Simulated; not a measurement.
PbSe: Pb on a Se site (antisite), symmetric start

The reference is a 16-atom supercell of PbSe in the rock salt structure (space group Fm-3m, No. 225; a = 6.178 Å) at its relaxed geometry.

Perturbation: a neutral Pb on a Se site (antisite), symmetric start, atoms relaxed at fixed cell.

The values are results of r2SCAN (PAW, no SOC), not measurements. Settings: 4×4×4 k-points, 0.01 eV Fermi–Dirac smearing.

```json
{
  "pressure": "0.6 GPa (base 0.0 GPa)",
  "energy_gained_by_relaxation": "0.04 eV",
  "largest_displacement_of_a_host_atom_from_its_site_in_the_perfect_cell": "0.04 Å",
  "mean_distance_from_the_defect_site_to_its_nearest_host_atoms": "3.13 Å (base 3.09 Å)"
}
```

Final structure:

```xyz
16
Lattice="0.0000 6.1780 6.1780 6.1780 0.0000 6.1780 6.1780 6.1780 0.0000" Properties=species:S:1:pos:R:3 pbc="T T T"
Pb     0.0000     0.0000     0.0000
Se     3.0890     3.0890     0.0000
Se     3.0890     0.0000     3.0890
Se     6.1780     3.0890     3.0890
Se     0.0000     3.0890     3.0890
Se     3.0890     6.1780     3.0890
Se     3.0890     3.0890     6.1780
Se     6.1780     6.1780     6.1780
Pb     3.0890     3.0890     3.0890
Pb     6.1780     6.1780     3.1314
Pb     6.1780     3.1314     6.1780
Pb     9.2247     6.1780     6.1780
Pb     3.1314     6.1780     6.1780
Pb     6.1780     9.2247     6.1780
Pb     6.1780     6.1780     9.2247
Pb     9.2670     9.2670     9.2670
```

The cell is small, so the values are those of an ordered compound at a high defect concentration; dilute-limit values will differ. The mesh was chosen for an insulator and is coarse for the gapless case. The defect started on the symmetric site and kept its symmetry, so it may sit on a saddle. The 0.5 μB seeded on the antisite Pb fell to 0.09 μB on that atom. The defect cell is spin-polarised and ends with 0.5 μB in total, a fractional moment that hangs on the mesh and smearing.
